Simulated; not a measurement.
Starting structure for the (110) surface of tetragonal CuAl2 in its 1x1 cell (cut with top plane Al, bottom plane 2 Al), outermost plane spacing 0.78 Å in the ideal cut.

```yaml
crystal:
  lattice:
    - [4.88239, 0.00000, 0.00000]
    - [-2.44120, 4.28005, 0.00000]
    - [0.00000, 0.00000, 27.50000]
  atoms:
    - { symbol: Al, position: [0.59134, 0.18267, 0.29124] }
    - { symbol: Al, position: [0.90866, 0.81733, 0.29124] }
    - { symbol: Al, position: [0.25000, 0.50000, 0.34062] }
    - { symbol: Cu, position: [0.75000, 0.00000, 0.36906] }
    - { symbol: Cu, position: [0.25000, 0.00000, 0.36906] }
    - { symbol: Al, position: [0.75000, 0.50000, 0.39749] }
    - { symbol: Al, position: [0.09134, 0.18267, 0.44687] }
    - { symbol: Al, position: [0.40866, 0.81733, 0.44687] }
    - { symbol: Al, position: [0.75000, 0.50000, 0.49626] }
    - { symbol: Cu, position: [0.25000, 0.00000, 0.52469] }
    - { symbol: Cu, position: [0.75000, 0.00000, 0.52469] }
    - { symbol: Al, position: [0.25000, 0.50000, 0.55313] }
    - { symbol: Al, position: [0.59134, 0.18267, 0.60251] }
    - { symbol: Al, position: [0.90866, 0.81733, 0.60251] }
    - { symbol: Al, position: [0.25000, 0.50000, 0.65190] }
    - { symbol: Cu, position: [0.75000, 0.00000, 0.68033] }
    - { symbol: Cu, position: [0.25000, 0.00000, 0.68033] }
    - { symbol: Al, position: [0.75000, 0.50000, 0.70876] }
```

The numbers are results of PBE (plane waves to 420 eV, PAW), not measurements.

Model: 18-atom slab, Al12Cu6, 11.5 Å thick at the start, 9x9x1 mesh, Fermi-Dirac 0.1 eV, dipole correction, all atoms relaxed; symmetry of the start imposed; no spin, no spin-orbit, no U.

Q: Which atoms move most when this structure relaxes, how far, and what energy is gained?

A: the energy falls by 0.15 eV. Moves over a fifth of the largest (Å, atoms counted from 1):

```csv
atom,Δx,Δy,Δz
Al18,0.00,0.00,-0.31
Al15,0.00,0.00,0.06
```

Path of the relaxation:

```json
[
 {"step": "1", "E − E_final (eV)": "0.151", "largest force component (eV/Å)": "0.791"},
 {"step": "2", "E − E_final (eV)": "0.026", "largest force component (eV/Å)": "0.289"},
 {"step": "3", "E − E_final (eV)": "0.001", "largest force component (eV/Å)": "0.042"},
 {"step": "4", "E − E_final (eV)": "0.000", "largest force component (eV/Å)": "0.010"}
]
```
